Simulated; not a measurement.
A computed series for CoSi2: thickness series

Start from CoSi2 (space group Fm-3m, No. 225; a = 5.360 Å; non-magnetic). Axes: x, y, z lie along the cube axes.

Free-standing slabs (3 atom(s) a layer) normal to [111] with 15 Å of vacuum; in-plane cell held at bulk.

The values are results of plane-wave PAW DFT at the PBE level (unnamed code 420 eV), spin-orbit coupling left out, earlier PAW set, not measurements.

Notes on the quantities. excess energy per area of both faces: slab less bulk energy over the cell's area: twice a surface energy; uncertain by up to 0.2 J/m².

| change | shortest interatomic distance | excess energy per area of both faces | thickness between the outermost nuclei | change of the spacing d23 from its bulk value of 0.774 Å | change of the spacing d12 from its bulk value of 0.774 Å |
|---|---|---|---|---|---|
| base | 2.321 Å | – | – | – | – |
| 1 layer | 2.269 Å | – | 1.20 Å | – | -22.4 % |
| 2 layers | 2.289 Å | 2.8 J/m² | 4.45 Å | +2.6 % | -13.3 % |
| 3 layers | 2.290 Å | 3.0 J/m² | 7.63 Å | +5.8 % | -12.8 % |
| 4 layers | 2.288 Å | 2.9 J/m² | 10.57 Å | -1.3 % | -13.9 % |
| 5 layers | 2.287 Å | 2.9 J/m² | 13.71 Å | +1.3 % | -14.2 % |
| 6 layers | 2.289 Å | 2.9 J/m² | 16.84 Å | +1.7 % | -13.2 % |

The excess energy carries the mismatch between the slab's and the bulk's meshes. Whether these cells are dynamically stable was not tested. Starting moments died away, wholly or in part, for the base; another magnetic solution may exist. All final runs are without spin polarisation. An odd electron count without spin: CoSi2.
